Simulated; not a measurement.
Consider Ag in the fcc (Cu type) structure (space group Fm-3m, No. 225; a = 4.148 Å; relaxed with 0.1 eV smearing). Axes: x, y, z lie along the cube axes.

Level of theory: PBE (PAW; 420 eV plane waves; spin-orbit coupling left out).

Before the change:

The shortest interatomic distance comes out as 2.933 Å.

It is then changed as follows: tensor shear ε_xy = +0.29 % (engineering shear γ = 0.0058); the atoms relax in the strained cell.

Q: Estimate the effect on the stress, energy relative to the base and shortest interatomic distance.

A: The stress (xx, yy, zz, yz, xz, xy; compression positive) comes out as (0.0, 0.0, 0.0, 0.0, 0.0, -0.2) GPa; the energy stays essentially unchanged; the shortest interatomic distance drops by 0.0085 Å (2.933 Å → 2.925 Å).

Stability against distortions was not tested.
